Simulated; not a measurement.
Partial pair distribution functions of a relaxed model of amorphous Si₄₅O₉₁H₂, broadened by 0.06 Å; density 2.33 g/cm³. Method: PBE, scalar-relativistic without spin-orbit coupling (plane waves to 420 eV, PAW).

It comes from a first-principles melt-quench run, relaxed afterwards. The hot cell started wider than the set density and was brought back towards it in steps. It is a model cell: composition and starting density were chosen by hand, and all elements were melted together. No dispersion term was used. Its density started from a set value of 2.33 and ended at 2.33 g/cm³. The simulated quench (nominally 560 K/ps over its main leg) is rapid and tends to freeze in more defects than a deposited or slowly cooled glass has. One small periodic cell is one sample of the glass; other quenches scatter about these values. The volume was held where the preparation left it, at a PBE pressure of 1.2 GPa. Stress components on the final sampling reach 2.5 GPa.

| r (Å) | g Si-O | g O-H | g Si-Si | g O-O |
|---|---|---|---|---|
| 0.75 | 0.00 | 0.02 | 0.00 | 0.00 |
| 0.85 | 0.00 | 1.64 | 0.00 | 0.00 |
| 0.95 | 0.00 | 11.26 | 0.00 | 0.00 |
| 1.05 | 0.00 | 4.90 | 0.00 | 0.00 |
| 1.15 | 0.00 | 0.13 | 0.00 | 0.00 |
| 1.25 | 0.00 | 0.00 | 0.00 | 0.00 |
| 1.35 | 0.00 | 0.00 | 0.00 | 0.00 |
| 1.45 | 0.29 | 0.00 | 0.00 | 0.00 |
| 1.55 | 7.15 | 0.00 | 0.00 | 0.00 |
| 1.65 | 14.80 | 0.16 | 0.00 | 0.00 |
| 1.75 | 3.07 | 1.55 | 0.00 | 0.00 |
| 1.85 | 0.20 | 1.43 | 0.00 | 0.00 |
| 1.95 | 0.01 | 1.51 | 0.00 | 0.00 |
| 2.05 | 0.00 | 0.27 | 0.00 | 0.00 |
| 2.15 | 0.00 | 0.00 | 0.00 | 0.00 |
| 2.25 | 0.00 | 0.00 | 0.05 | 0.04 |
| 2.35 | 0.00 | 0.00 | 0.18 | 0.21 |
| 2.45 | 0.00 | 0.00 | 0.04 | 0.82 |
| 2.55 | 0.00 | 0.00 | 0.01 | 3.53 |
| 2.65 | 0.03 | 0.15 | 0.18 | 5.33 |
| 2.75 | 0.12 | 1.39 | 0.91 | 3.14 |
| 2.85 | 0.17 | 2.28 | 2.12 | 1.55 |
| 2.95 | 0.20 | 2.01 | 3.27 | 0.81 |
| 3.05 | 0.39 | 2.26 | 3.80 | 0.60 |
| 3.15 | 0.69 | 1.92 | 2.47 | 0.51 |
| 3.25 | 0.74 | 1.73 | 1.57 | 0.70 |
| 3.35 | 0.95 | 0.42 | 0.44 | 0.61 |
| 3.45 | 1.03 | 1.01 | 0.02 | 0.48 |
| 3.55 | 1.09 | 1.52 | 0.04 | 0.43 |
| 3.65 | 1.21 | 0.20 | 0.19 | 0.53 |
| 3.75 | 1.24 | 0.66 | 0.28 | 0.51 |
| 3.85 | 1.39 | 1.31 | 0.40 | 0.58 |
| 3.95 | 1.68 | 1.09 | 0.60 | 0.69 |
| 4.05 | 1.97 | 0.97 | 0.77 | 0.74 |
| 4.15 | 2.04 | 1.76 | 0.69 | 0.67 |
| 4.25 | 1.71 | 1.55 | 0.89 | 0.82 |
| 4.35 | 1.15 | 1.16 | 0.88 | 0.98 |
| 4.45 | 0.94 | 0.68 | 0.93 | 1.06 |
| 4.55 | 0.65 | 1.18 | 1.12 | 1.14 |
| 4.65 | 0.55 | 1.01 | 1.22 | 1.23 |
| 4.75 | 0.52 | 0.91 | 1.43 | 1.29 |
| 4.85 | 0.55 | 0.80 | 1.37 | 1.30 |
| 4.95 | 0.61 | 1.34 | 1.32 | 1.30 |
| 5.05 | 0.66 | 0.85 | 1.28 | 1.45 |
| 5.15 | 0.71 | 0.29 | 1.12 | 1.43 |
| 5.25 | 0.84 | 0.69 | 1.05 | 1.22 |
| 5.35 | 0.80 | 1.20 | 1.20 | 1.07 |
| 5.45 | 0.96 | 0.70 | 1.15 | 0.96 |
| 5.55 | 1.17 | 0.83 | 1.24 | 0.87 |
| 5.65 | 1.02 | 0.79 | 1.11 | 0.92 |
| 5.75 | 1.13 | 0.88 | 1.05 | 0.86 |
| 5.85 | 1.16 | 1.42 | 0.78 | 0.82 |
| 5.95 | 1.11 | 1.85 | 0.70 | 0.75 |

Within 1.94 Å each Si has 4.02 O neighbours on average.
